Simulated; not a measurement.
Consider P (space group I4_132, No. 214; a = 6.041 Å; a hypothetical phase, not in the database extracts checked; relaxed with 0.1 eV smearing). Axes: x, y, z lie along the cube axes.

The values are results of PBEsol (PAW; 420 eV plane waves; no spin-orbit coupling), not measurements.

Perturbation: the cell is compressed by 3.10 % along x with no lateral relaxation, atoms relaxed at fixed cell.

Predict the stress tensor and what it implies for the stiffness.

Stress of the strained cell less that of the base (GPa, compression positive):
```
    1.4     0.0     0.0
    0.0     1.4     0.0
    0.0     0.0     1.4
```

Then −Δσ_ii/ε with ε = -0.0310 gives secant stiffness values (nonlinear terms included at this strain): C11 ≈ 44 GPa, C12 ≈ 44 GPa and C13 ≈ 44 GPa.

C11 and C12 are equal at this precision, so C11 − C12 is close to zero: the crystal hardly resists a tetragonal shear and lies near the edge of the Born criterion C11 > C12. These values don't settle on which side.

Whether these cells are dynamically stable was not tested.
